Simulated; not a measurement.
**Cl on the (0001) surface of 4H silicon carbide (H on every top atom; a constructed slab, bottom: 1 H on 1 bottom sites), one in a cell of 33 Å², started at the site 'top H'**

Level of theory: PBE (plane waves to 420 eV, PAW).

Slab: 41 atoms, 10.8 Å thick at the start with caps and adatoms under the adsorbate (thin: gaps and levels are the slab's own); k 4x4x1, smearing 0.01 eV, dipole-corrected; 20 atoms held, the rest relaxed; start symmetry kept, larger cells not searched; spin-polarised, ending with about 1.0 μB a cell; orders that need a larger cell were not tried, no spin-orbit, no U, no dispersion correction. At the end no host atom lies within bonding distance. In PBE it is, or lies within 0.03 eV of, the lowest of the starts that converged.

The energy of the end state, in which the adsorbate took H from the surface and left as HCl, against ½ Cl2(g) comes out as 0.54 eV and the change of the step from the bottom to the top vacuum level, against the clean slab is 1.35 eV. The energy released by relaxation comes out as 0.69 eV, the height of the binding atom over the mean of the host atoms within 0.3 Å of the top one comes out as 2.086 Å and the magnetic moment of the cell comes out as 1.00 μB. The largest move of a host atom is 0.77 Å and the cost is very roughly 8 core-minutes.

A negative adsorption energy means that the adsorbate is more stable on the surface than in its reference.
